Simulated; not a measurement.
Band offset of CsPbBr3/CsSnBr3 (001) on CsPbBr3 by the potential line-up, from a (001) superlattice of 5 unit cells of CsPbBr3 and 4 of CsSnBr3 (both in the cubic perovskite type), in-plane lattice that of CsPbBr3; the cell holds Cs9Br27Pb5Sn4 (CsPbBr3 and CsSnBr3 held in this type, which need not be the stable form; untilted and non-polar, as the cell's symmetry holds it, where a distortion can lie lower). Offsets are the edge of CsSnBr3 less that of CsPbBr3.

Values marked by level come from PBE (plane waves to 420 eV, PAW); HSE06 (plane waves to 420 eV, PAW). Geometries and values that name no level are of the first. No spin–orbit coupling; it lowers the conduction edge of lead halides strongly, and far more than that of tin halides, so the true conduction offset can differ even in sign. Its k-point mesh 5×5×1, Fermi–Dirac width 0.01 eV. HSE06 ran on meshes of its own (4×4×4); its edges and gaps are taken over the mesh and over extra points off it, mostly where PBE has its edges.

```tsv
quantity (eV)	CsPbBr3	CsSnBr3
valence edge over the bulk's mean potential (HSE06)	0.192	0.699
conduction edge over the same (HSE06)	2.596	1.911
```

In the superlattice the mean electrostatic potential energy in CsSnBr3 lies +0.410 eV against that in CsPbBr3 (PBE).

Work out the offsets and the type of alignment.

Valence: 0.699 − (0.192) + (+0.410) = +0.92 eV. Conduction: 1.911 − (2.596) + (+0.410) = -0.28 eV. Without spin–orbit coupling the junction is type I (straddling); with it, the lower conduction edge of CsPbBr3 can make it type II (staggered).
